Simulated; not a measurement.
MgTe (model structure, within 0.1 Å of Fm-3m, No. 225, 8 atoms in the cell) was calculated with PBEsol (plane waves, PAW).

Numerical settings: plane-wave cutoff 500 eV, 4×10×8 k mesh (along the axes of the cell as run), Fermi–Dirac smearing 0.05 eV, scalar-relativistic PAW data made under PBE.

Cell (relaxed at this level):

```
MgTe
1.0
   11.80708     0.00000     0.00000
    0.00000     4.17514     0.00000
    0.00000     0.00000     4.17589
Mg Te
4 4
Direct
  0.12497   0.25000   0.24996
  0.37503   0.75000   0.74996
  0.87503   0.75000   0.75004
  0.62497   0.25000   0.25004
  0.87507   0.25000   0.25003
  0.62493   0.75000   0.75003
  0.12493   0.75000   0.74997
  0.37507   0.25000   0.24997
```

**Question.** Give the computed band gap.

**Answer.** 
band gap: 0.44 eV (on the SCF k mesh)

Spin–orbit coupling is not included; with these elements it can move the gap by several tenths of an eV or more.

Cost on a shared machine: roughly 16 core-minutes.

A model structure was made by putting elements into a prototype or built by hand; it is no filed structure, need not be a known phase, and can be a saddle point held by its symmetry.
